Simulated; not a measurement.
Consider Mg₂Sn (space group Fm-3m, No. 225; a = 6.7614 Å).

Level of theory: r2SCAN (PAW; 500 eV plane waves; spin-orbit coupling left out).

For the base:

- Electron mass: 1.0 mₑ along k, 0.14 mₑ across (at X)
- Band gap: 0.20 eV
- Lattice parameter a: 12.777 bohr

Now apply this change: cell and atoms relaxed at a pressure of 2.1 GPa.

Problem. Estimate the effect on the electron mass.

Solution. The electron mass becomes 1.1 mₑ along k, 0.15 mₑ across (at X) (base: 1.0 mₑ along k, 0.14 mₑ across (at X)).

Problem. Predict the new band gap.

Solution. The band gap grows by 0.07 eV, from 0.20 eV to 0.27 eV.

Problem. How does this affect the lattice parameter a?

Solution. The lattice parameter a drops by 0.176 bohr to 12.601 bohr.

Load acts through the strain it causes; cell and atoms are relaxed under it. Effective masses come from finite differences of ±0.01 Å⁻¹. Along k means along the line from Γ to the band edge. Whether these cells are dynamically stable was not tested.
